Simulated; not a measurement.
**Si (model structure, P-43m, No. 215, 7 atoms in the cell): properties by level of theory**

```tsv
level (code)	equilibrium lattice constant a (Å)	cohesive energy (eV/atom)
LDA	4.955	4.94
PBE	5.291	4.15
r²SCAN	5.293	4.21
r²SCAN+rVV10	5.266	4.36
```

The program's density-functional and Hartree–Fock values are scalar-relativistic unless marked +SOC, with PAW data made under PBE.

The levels did not relax to the same internal geometry: the fourfold site (x, x, x) ends at x = 0.190 under LDA, but at 0.235 to 0.239 under the others. LDA pulls these four atoms much closer together, so its far smaller lattice constant reflects a change of bonding and not only the usual LDA contraction.

Free atoms are spin-polarised, in the lowest state found; at levels without +SOC their spin–orbit coupling is left out.

A model structure was made by putting elements into a prototype or built by hand; it is no filed structure, need not be a known phase, and can be a saddle point held by its symmetry.

The program is a first-principles code.
